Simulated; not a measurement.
(BaO)7/(KF)13 rock salt (001) superlattice on KF, space group P4/mmm.

```yaml
crystal:
  lattice:
    - [3.83252, 0.00000, 0.00000]
    - [0.00000, 3.83252, 0.00000]
    - [0.00000, 0.00000, 55.30236]
  atoms:
    - { symbol: Ba, position: [0.00000, 0.00000, 0.00124] }
    - { symbol: O, position: [0.50000, 0.50000, 0.00258] }
    - { symbol: Ba, position: [0.50000, 0.50000, 0.05225] }
    - { symbol: O, position: [0.00000, 0.00000, 0.05136] }
    - { symbol: Ba, position: [0.00000, 0.00000, 0.10413] }
    - { symbol: O, position: [0.50000, 0.50000, 0.10452] }
    - { symbol: Ba, position: [0.50000, 0.50000, 0.15569] }
    - { symbol: O, position: [0.00000, 0.00000, 0.15569] }
    - { symbol: Ba, position: [0.00000, 0.00000, 0.20726] }
    - { symbol: O, position: [0.50000, 0.50000, 0.20687] }
    - { symbol: Ba, position: [0.50000, 0.50000, 0.25914] }
    - { symbol: O, position: [0.00000, 0.00000, 0.26003] }
    - { symbol: Ba, position: [0.00000, 0.00000, 0.31015] }
    - { symbol: O, position: [0.50000, 0.50000, 0.30881] }
    - { symbol: K, position: [0.50000, 0.50000, 0.36142] }
    - { symbol: F, position: [0.00000, 0.00000, 0.36155] }
    - { symbol: K, position: [0.00000, 0.00000, 0.41071] }
    - { symbol: F, position: [0.50000, 0.50000, 0.41071] }
    - { symbol: K, position: [0.50000, 0.50000, 0.45970] }
    - { symbol: F, position: [0.00000, 0.00000, 0.45969] }
    - { symbol: K, position: [0.00000, 0.00000, 0.50870] }
    - { symbol: F, position: [0.50000, 0.50000, 0.50870] }
    - { symbol: K, position: [0.50000, 0.50000, 0.55770] }
    - { symbol: F, position: [0.00000, 0.00000, 0.55770] }
    - { symbol: K, position: [0.00000, 0.00000, 0.60670] }
    - { symbol: F, position: [0.50000, 0.50000, 0.60670] }
    - { symbol: K, position: [0.50000, 0.50000, 0.65569] }
    - { symbol: F, position: [0.00000, 0.00000, 0.65569] }
    - { symbol: K, position: [0.00000, 0.00000, 0.70469] }
    - { symbol: F, position: [0.50000, 0.50000, 0.70469] }
    - { symbol: K, position: [0.50000, 0.50000, 0.75368] }
    - { symbol: F, position: [0.00000, 0.00000, 0.75368] }
    - { symbol: K, position: [0.00000, 0.00000, 0.80268] }
    - { symbol: F, position: [0.50000, 0.50000, 0.80268] }
    - { symbol: K, position: [0.50000, 0.50000, 0.85169] }
    - { symbol: F, position: [0.00000, 0.00000, 0.85169] }
    - { symbol: K, position: [0.00000, 0.00000, 0.90067] }
    - { symbol: F, position: [0.50000, 0.50000, 0.90067] }
    - { symbol: K, position: [0.50000, 0.50000, 0.94997] }
    - { symbol: F, position: [0.00000, 0.00000, 0.94983] }
```

Computed with PBE (plane waves to 420 eV, PAW). Scalar-relativistic, without spin–orbit coupling; PBE gaps are too small against experiment. Its k-point mesh 6×6×1, Fermi–Dirac width 0.01 eV.

Question: List the levels next to the gap at Γ of this cell's own (folded) zone, from the top of the valence band (the table ends after a fixed count of bands, which can cut a degenerate set).

Answer: 
```tsv
band	E − E_v (eV)
v4	-0.327
v3	-0.327
v2	-0.302
v1	-0.302
c1	2.073
c2	2.244
c3	2.262
c4	2.381
```
